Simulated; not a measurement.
Start of a relaxation of Ge/AlAs (001) superlattice on Ge, mixed-cation interfaces in a 2x1 pattern:

```xyz
48
Lattice="8.1553 0.0000 0.0000 0.0000 4.0777 0.0000 0.0000 0.0000 34.3511" Properties=species:S:1:pos:R:3 pbc="T T T"
Al     0.0000     0.0000    34.3511
Ge     4.0777     0.0000     0.0000
Ge     2.0388     0.0000     1.4377
Ge     6.1165     0.0000     1.4377
Ge     2.0388     2.0388     2.8753
Ge     6.1165     2.0388     2.8753
Ge     0.0000     2.0388     4.3130
Ge     4.0777     2.0388     4.3130
Ge     0.0000     0.0000     5.7507
Ge     4.0777     0.0000     5.7507
Ge     2.0388     0.0000     7.1883
Ge     6.1165     0.0000     7.1883
Ge     2.0388     2.0388     8.6260
Ge     6.1165     2.0388     8.6260
Ge     0.0000     2.0388    10.0636
Ge     4.0777     2.0388    10.0636
Ge     0.0000     0.0000    11.5013
Ge     4.0777     0.0000    11.5013
Ge     2.0388     0.0000    12.9390
Ge     6.1165     0.0000    12.9390
Ge     2.0388     2.0388    14.3766
Ge     6.1165     2.0388    14.3766
Ge     0.0000     2.0388    15.8143
Ge     4.0777     2.0388    15.8143
Al     0.0000     0.0000    17.2520
Ge     4.0777     0.0000    17.2520
As     2.0388     0.0000    18.6769
As     6.1165     0.0000    18.6769
Al     2.0388     2.0388    20.1018
Al     6.1165     2.0388    20.1018
As     0.0000     2.0388    21.5267
As     4.0777     2.0388    21.5267
Al     0.0000     0.0000    22.9517
Al     4.0777     0.0000    22.9517
As     2.0388     0.0000    24.3766
As     6.1165     0.0000    24.3766
Al     2.0388     2.0388    25.8015
Al     6.1165     2.0388    25.8015
As     0.0000     2.0388    27.2265
As     4.0777     2.0388    27.2265
Al     0.0000     0.0000    28.6514
Al     4.0777     0.0000    28.6514
As     2.0388     0.0000    30.0763
As     6.1165     0.0000    30.0763
Al     2.0388     2.0388    31.5013
Al     6.1165     2.0388    31.5013
As     0.0000     2.0388    32.9262
As     4.0777     2.0388    32.9262
```

Computed with PBE (plane waves to 420 eV, PAW). Scalar-relativistic, without spin–orbit coupling. Its k-point mesh 4×8×1, Fermi–Dirac width 0.01 eV.

Held fixed: cell quantities a, b, angles; free forces relaxed under 0.025 eV/Å.

Q: What does it relax into, and how much energy is released?

A: The energy falls by 0.168 eV, and the end has space group Pmm2, which the start had and the run cannot lower.

```xyz
48
Lattice="8.1553 0.0000 0.0000 0.0000 4.0777 0.0000 0.0000 0.0000 34.3754" Properties=species:S:1:pos:R:3 pbc="T T T"
Al     0.0000     0.0000    34.3262
Ge     4.0777     0.0000     0.1285
Ge     1.9790     0.0000     1.4415
Ge     6.1763     0.0000     1.4415
Ge     2.0735     2.0388     2.8786
Ge     6.0818     2.0388     2.8786
Ge     0.0000     2.0388     4.2868
Ge     4.0777     2.0388     4.3485
Ge     0.0000     0.0000     5.7313
Ge     4.0777     0.0000     5.7766
Ge     2.0260     0.0000     7.1921
Ge     6.1293     0.0000     7.1921
Ge     2.0272     2.0388     8.6310
Ge     6.1281     2.0388     8.6310
Ge     0.0000     2.0388    10.0850
Ge     4.0777     2.0388    10.0513
Ge     0.0000     0.0000    11.5284
Ge     4.0777     0.0000    11.4890
Ge     2.0599     0.0000    12.9441
Ge     6.0954     0.0000    12.9441
Ge     1.9989     2.0388    14.3858
Ge     6.1564     2.0388    14.3858
Ge     0.0000     2.0388    15.8465
Ge     4.0777     2.0388    15.7888
Al     0.0000     0.0000    17.1956
Ge     4.0777     0.0000    17.2400
As     2.0354     0.0000    18.7060
As     6.1199     0.0000    18.7060
Al     2.0708     2.0388    20.1292
Al     6.0845     2.0388    20.1292
As     0.0000     2.0388    21.5191
As     4.0777     2.0388    21.5814
Al     0.0000     0.0000    22.9544
Al     4.0777     0.0000    22.9977
As     2.0257     0.0000    24.3981
As     6.1296     0.0000    24.3981
Al     2.0279     2.0388    25.8225
Al     6.1274     2.0388    25.8225
As     0.0000     2.0388    27.2615
As     4.0777     2.0388    27.2275
Al     0.0000     0.0000    28.6883
Al     4.0777     0.0000    28.6493
As     2.0596     0.0000    30.0918
As     6.0957     0.0000    30.0918
Al     2.0300     2.0388    31.5154
Al     6.1253     2.0388    31.5154
As     0.0000     2.0388    32.9056
As     4.0777     2.0388    32.9654
```
